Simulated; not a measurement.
Consider ZnSiP$_{2}$ in the chalcopyrite structure (space group I-42d, No. 122; a = 5.353 Å, c = 10.445 Å). Axes: x, y, z lie along a, b, c of the conventional cell.

Method: PBEsol/PAW, no spin-orbit coupling.

For the base:

Shortest interatomic distance: 4.261 bohr
Valence-band top at Γ: 0.00, -0.12, -0.12 eV
Band gap: 1.16 eV

One thing is altered: a pure shear with ε_xz = ε_zx = 0.0160, atoms relaxed at fixed cell.

Q: How does this affect the shortest interatomic distance, valence-band top at Γ and band gap?

A: The shortest interatomic distance decreases by 0.019 bohr (4.261 bohr → 4.242 bohr); the valence-band top at Γ (three highest levels, from the VBM) becomes 0.00, -0.23, -0.30 eV (base: 0.00, -0.12, -0.12 eV); the band gap shrinks by 0.10 eV, from 1.16 eV to 1.06 eV.

The cells carry an imposed strain or load. Gaps are Kohn–Sham eigenvalue differences; semilocal functionals usually give less than the measured gap. Whether these cells are dynamically stable was not tested.
